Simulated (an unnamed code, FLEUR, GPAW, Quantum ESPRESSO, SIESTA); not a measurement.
One structure in several programs: NiB2W2 (Immm, 5 atoms in the cell)

Self-consistent single point.

```xyz
5
Lattice="-1.5713 2.2384 3.4784 1.5713 -2.2384 3.4784 1.5713 2.2384 -3.4784" Properties=species:S:1:pos:R:3 pbc="T T T"
Ni     0.0000     0.0000     0.0000
B      0.0000     0.9124     3.4784
B      1.5713     1.3260     0.0000
W      0.0000     2.2384     1.3955
W      1.5713     0.0000     2.0829
```

Shared settings, as the unnamed code writes them: kpoints.mp_grid.grid = 4 4 4; scf.occupations.method = fermi_dirac; scf.occupations.width = 0.1 eV. Potentials and cutoffs stand in the table.

```json
[
 {"code": "GPAW", "model": "LDA (Perdew-Wang 92), GPAW PAW datasets LDA (gpaw-data 1.0.1)", "pressure (GPa)": "–", "largest force (eV/Å)": "0.447", "cutoff": "950 eV"},
 {"code": "Quantum ESPRESSO", "model": "LDA (PZ), GBRV 1.5 ultrasoft (LDA) pseudopotentials", "pressure (GPa)": "7.37", "largest force (eV/Å)": "0.531", "cutoff": "50 Ry"},
 {"code": "unnamed code", "model": "LDA (PW92), PAW files made with PBE", "pressure (GPa)": "6.77", "largest force (eV/Å)": "0.512", "cutoff": "default"},
 {"code": "FLEUR", "model": "LDA (Perdew-Zunger), all-electron FLAPW (FLEUR), scalar-relativistic valence", "pressure (GPa)": "–", "largest force (eV/Å)": "0.556", "cutoff": "Kmax 4.1 1/bohr"},
 {"code": "SIESTA", "model": "LDA PW92, numerical atomic orbitals DZP, PseudoDojo LDA standard norm-conserving potentials (rewritten from UPF to PSML)", "pressure (GPa)": "7.29", "largest force (eV/Å)": "0.565", "cutoff": "grid 300 Ry"}
]
```

Size of the force on each atom (eV/Å): Sizes of forces hide their directions.

| code | Ni1 | B2 | B3 | W4 | W5 |
|---|---|---|---|---|---|
| GPAW | 0.000 | 0.178 | 0.178 | 0.447 | 0.447 |
| Quantum ESPRESSO | 0.000 | 0.235 | 0.235 | 0.531 | 0.531 |
| unnamed code | 0.000 | 0.228 | 0.228 | 0.512 | 0.512 |
| FLEUR | 0.000 | 0.257 | 0.257 | 0.556 | 0.556 |
| SIESTA | 0.000 | 0.352 | 0.352 | 0.565 | 0.565 |

A dash marks a value that a program does not give, or that is left out as unsure.

On the unnamed code's run: spin-orbit coupling is off. Spin polarisation is off.

The spread over the programs that give each value: pressure within 0.60 GPa; largest force within 0.118 eV/Å.

SIESTA uses small atom-centred bases, whose incompleteness enters pressures, forces and empty levels differently from a plane-wave cutoff. FLEUR treats all electrons, but the usual bases taken here (sphere radii, linearisation, local orbitals, empty states) were not tested for convergence, so the values are no reference for the others. The unnamed code's pressure is given at a fixed set of plane waves, as the other plane-wave codes print theirs; with its correction for the finite basis it is 6.90 GPa. The pressure of GPAW is left out: its cutoff lies under the one at which its stress was checked. The same LDA comes in different parametrisations, which differ slightly.

On the base mesh (8 8 8) the same programs gave: the unnamed code pressure 6.86 GPa; Quantum ESPRESSO pressure 7.46 GPa; SIESTA pressure 7.34 GPa. The largest force there is only 0.131 eV/Å in the unnamed code, 0.152 eV/Å in Quantum ESPRESSO and 0.070 eV/Å in GPAW, so most of the forces in the tables above comes from the coarse 4 4 4 mesh, though the programs agree on them fairly well.

The starting cell comes from a database of computed structures (which also holds hypothetical and non-ambient phases and stackings), without a prior relaxation at this level. Its lattice was rescaled by a random factor within 2.5 % of one.

Left out of this page: Elk (not drawn, or without a comparable value).

Keys are those of the unnamed code.
